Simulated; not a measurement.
Consider Lu in the hcp (Mg type) structure (space group P6_3/mmc, No. 194; a = 3.506 Å, c = 5.482 Å; relaxed with 0.1 eV smearing). Axes: x lies along a and z along c of the hexagonal cell.

Calculations: PBE, PAW, 420 eV (without spin-orbit coupling).

Strains are applied to the cell and any free atomic positions relax.

One change was made to it. Results:

The pressure (mean of the normal stresses, compression positive) goes from zero to 1.5 GPa; the energy grows by 7.9 meV/atom.

**Question.** What was done to the base?
A. uniaxial strain ε_xx = +0.50 %
B. uniaxial strain ε_xx = −3.00 %
C. uniaxial strain ε_xx = −2.00 %
D. uniaxial strain ε_xx = −0.50 %

**Answer.** B, uniaxial strain ε_xx = −3.00 %. For comparison, the energy relative to the base in the other runs: uniaxial strain ε_xx = +0.50 % gives +0.2 meV/atom; uniaxial strain ε_xx = −2.00 % gives +3.4 meV/atom; uniaxial strain ε_xx = −0.50 % gives +0.2 meV/atom.

Stability against distortions was not tested.
